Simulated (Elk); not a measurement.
## How far to go with the k-point mesh at a smearing width of 0.02 eV: V (Im-3m, 1 atom in the cell)

```xyz
1
Lattice="-1.5074 1.5074 1.5074 1.5074 -1.5074 1.5074 1.5074 1.5074 -1.5074" Properties=species:S:1:pos:R:3 pbc="T T T"
V      0.0000     0.0000     0.0000
```

Computed with Elk with PBE, all-electron FP-LAPW, Elk's shipped species files, APW+lo basis with extra local orbitals.

Base settings: xctype = 20; rgkmax = 8; swidth = 0.00367493 Ha; ngridk = 9 9 9; gmaxvr = 16 1/bohr; nxlo = 2; lorbcnd = true; rmtscf = 0.97; lmaxi = 3; maxscl = 100.

In this ladder: swidth = 0.000734986 Ha.

Only quantities that move along the ladder and can be compared are tabulated.

The starting cell has typed, rounded lattice constants, without a prior relaxation at this level. Its lattice was rescaled by up to half a per cent. Spin polarisation is off. Values depend on the basis (sphere radii, cutoffs, local orbitals), which need not be converged.

Steps (ngridk): 5 5 5; 6 6 6; 8 8 8; 9 9 9; 11 11 11; 14 14 14; 17 17 17; 20 20 20; 25 25 25; 36 36 36.

### Question
What is the coarsest ngridk that holds the free energy within 1 meV/atom of the last step, with all finer ones?

### Answer
20 20 20; the step before is off by 2.0 meV/atom.

```tsv
ngridk	free energy less the last step's (meV/atom)
5 5 5	41.84
6 6 6	67.63
8 8 8	-10.06
9 9 9	8.92
11 11 11	1.12
14 14 14	-6.28
17 17 17	2.02
20 20 20	-0.44
25 25 25	-0.11
36 36 36	0.00
```
